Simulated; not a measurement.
Cell and atoms of amorphous Si33N44H4 on rock-salt TaN (001): Atoms 1 to 64 are the crystal's; the lateral cell is the crystal's, and c was relaxed. No test for moments was run.

```xyz
145
Lattice="8.8344 0.0000 0.0000 0.0000 8.8344 0.0000 0.0000 0.0000 21.4169" Properties=species:S:1:pos:R:3 pbc="T T T"
N      2.1879     0.0606     0.4693
N      8.7972     2.2664     0.5546
N      2.2389     4.4908     0.5679
N      8.8179     6.6937    20.9541
N      6.6399     0.1154     0.5405
N      4.3983     2.3207     0.2147
N      6.6673     4.5207     0.4620
N      4.4616     6.7490     0.1035
N      2.1256     2.4135     2.5917
N      0.1159     0.0204     2.5459
N      2.2494     6.8085     2.5856
N      0.0514     4.4342     2.6046
N      6.5681     2.3222     2.5788
N      4.5086     8.8116     2.7102
N      6.6167     6.7475     2.5728
N      4.4672     4.4047     2.6901
N      2.1646     8.7450     4.8888
N      0.2107     2.3340     4.8327
N      2.2632     4.2896     5.0039
N      0.0887     6.7298     4.7195
N      6.6327     0.0158     5.0734
N      4.5681     2.3691     4.7444
N      6.6657     4.4408     5.0400
N      4.4947     6.7573     4.6753
N      2.3726     2.1832     6.8468
N      0.0572     0.0453     6.9124
N      2.1832     6.6298     7.0688
N      0.0691     4.4388     7.0149
N      6.7097     2.2235     7.1198
N      4.5600     0.0401     7.2374
N      6.5778     6.6548     7.0945
N      4.5401     4.3883     7.1107
Ta     8.8165     8.7795     0.3543
Ta     2.2853     2.2436     0.4927
Ta     8.8312     4.6044     0.3881
Ta     2.0727     6.6911     0.3144
Ta     4.4279     0.2132     0.4480
Ta     6.5513     2.2666     0.2725
Ta     4.4739     4.4429     0.3912
Ta     6.8070     6.7330     0.2816
Ta     8.7547     2.2051     2.6865
Ta     2.3161     0.1895     2.6964
Ta     0.0409     6.6804     2.4424
Ta     2.2878     4.5943     2.7775
Ta     4.3846     2.2053     2.4621
Ta     6.7319     0.1021     2.7556
Ta     4.4104     6.6174     2.3972
Ta     6.6809     4.5585     2.7535
Ta     8.7980     0.1631     4.7692
Ta     2.4166     2.0837     4.7281
Ta     0.0419     4.4969     4.8437
Ta     2.2466     6.5279     4.8342
Ta     4.4193     0.0635     4.9512
Ta     6.7465     2.2364     4.8369
Ta     4.4512     4.6020     4.9213
Ta     6.7568     6.6446     4.8819
Ta     8.8306     2.2069     6.9465
Ta     2.4358     8.7748     7.0931
Ta     8.7214     6.6899     7.3107
Ta     2.3377     4.5038     7.1465
Ta     4.5085     2.1785     6.8534
Ta     6.6256     0.0282     7.4907
Ta     4.4636     6.6318     7.1137
Ta     6.6978     4.4557     7.4383
Si     7.2184     2.1305    18.1117
Si     2.3573     4.7516    16.1425
Si     8.2569     5.5301     9.6612
Si     3.4485     1.2184    18.8345
Si     3.7435     5.1844    10.0658
Si     8.0181     0.2615    15.8319
Si     6.2910     4.1984    15.9421
Si     1.5348     8.7374    14.0111
Si     1.2877     3.1553     9.9534
Si     6.7087     2.5945    13.5604
Si     8.8036     1.3839    12.1761
Si     5.8170     4.0038    10.8261
Si     4.2125     4.5523    14.7181
Si     1.3091     3.5223    18.7665
Si     8.6083     6.2380    16.3119
Si     6.1033     7.1055    14.6376
Si     1.0753     0.6596     9.7053
Si     2.1860     6.0758    12.6866
Si     8.2591     7.1205    12.4759
Si     3.8998     8.7344    13.1700
Si     0.4955     6.1138    19.3742
Si     3.4196     5.5333    18.9262
Si     5.0397     3.0196    18.8498
Si     2.3487     8.0425    16.4476
Si     8.0923     8.0955     9.5901
Si     5.8445     0.8972    10.9856
Si     3.5490     7.7049    10.2554
Si     7.5907     8.0777    18.6748
Si     0.9505     1.0261    18.7084
Si     4.7589     7.2949    19.6544
Si     8.5997     4.3088    12.2617
Si     8.8138     3.0302    15.9022
Si     1.9937     2.8129    13.8086
N      2.8891     6.2834    11.1535
N      0.4861     5.7850    12.9495
N      5.3898     5.6736    15.3850
N      7.9839     4.5835    15.9363
N      0.9303     0.0705    15.6090
N      5.1050     2.4244    10.6875
N      7.0003     1.3469    12.2582
N      0.3061     4.3636    10.6286
N      0.2496     8.6354    12.8506
N      6.6043     0.2494     9.5189
N      0.1606     2.4922    17.7194
N      6.4683     2.2851    19.6611
N      0.5858     2.0863     8.8123
N      2.2512     0.3091    17.8878
N      6.6718     6.8710    13.0478
N      5.4487     3.2868    14.5973
N      6.0609     3.3046    17.4211
N      2.0095     2.1394    19.6317
N      2.6693     7.5029    13.5028
N      8.5055     6.7549    17.9864
N      3.0505     4.3552    13.2429
N      2.5221     4.3948    17.8451
N      6.7577     4.5164     9.4042
N      4.5099     8.6465    11.5082
N      1.5934     3.3369    15.4125
N      7.7191     1.9070    15.0866
N      6.8877     3.9766    12.3046
N      2.6578     4.0295     9.2606
N      1.2754     1.7138    11.0783
N      4.3243     6.5732     9.1647
N      4.2465     0.0769    19.8103
N      4.4125     4.3602    19.7407
N      2.7038     1.2184    13.6388
N      0.3993     2.8956    13.0742
N      8.6753     0.2049    19.6602
N      8.0113     6.8622    10.7803
N      2.5288     8.7053     9.2469
N      1.4863     6.2495    16.0716
N      2.1630     6.4201    19.7003
N      0.2701     4.4367    19.7124
N      6.4609     7.2451    19.6827
N      7.5555     7.4293    15.5052
N      5.0734     8.5128    14.4573
N      7.2685     0.4802    17.4353
H      3.6169     4.0929    12.4121
H      4.1778     2.4333    10.2573
H      4.4757     8.6292    15.3100
H      6.0101     6.8051    12.2774
```

Method: PBE, scalar-relativistic without spin-orbit coupling (plane waves to 420 eV, PAW).

The film was packed at random, melted and quenched on the CHGNet potential while the crystal's atoms were held, annealed with the faces free, and all was then relaxed with DFT. N atoms were pushed apart under 1.9 Å during the dynamics, to hinder bonds among them. The hot cell started wider than the set density and was brought back towards it in steps. It is the lowest in DFT energy of 8 quenches. It is a model cell: composition and starting density were chosen by hand. No dispersion term was used.

Cut-offs for bonds: N-N 1.70 Å, N-Ta 2.66 Å, N-Si 2.16 Å, N-H 1.22 Å, Ta-Ta 3.12 Å, Ta-Si 2.78 Å, Ta-H 2.21 Å, Si-Si 2.60 Å, Si-H 1.70 Å, H-H 0.90 Å. Two cations that share two anions don't count as bonded, nor two that share one unless they lie closer than Ta-Ta 3.04 Å, Ta-Si 2.71 Å, Si-Si 2.38 Å.

### Question
Which bonds join crystal and film, and how many per nm² of interface (two interfaces a cell)?

### Answer
Ta-N: 14 (9.0 per nm²), Ta-Si: 3 (1.9 per nm²), N-Si: 2 (1.3 per nm²).

### Question
Give the coordination and bond lengths of the film's atoms.

### Answer

```
Quantity                                                                                                          Value
---------------------------------  ------------------------------------------------------------------------------------
Mean coordination of N                                                                       3.07 (41 with 3, 3 with 4)
Mean coordination of Si by anions  3.61 (1 with 2, 11 with 3, 21 with 4); 13 close contacts or bonds to cations besides
Mean coordination of H                                                                                  1.00 (4 with 1)
Mean N-Si bond                                                                                 1.774 Å (spread 0.062 Å)
Mean N-Ta bond                                                                                 2.089 Å (spread 0.085 Å)
Mean Si-Si bond                                                                     2.376 Å (spread 0.073 Å, 5 counted)
Mean N-H bond                                                                                  1.032 Å (spread 0.012 Å)
Bond angle at N                                                                               mean 116.5°, spread 15.0°
Bond angle at Si                                                                              mean 108.9°, spread 13.7°
```
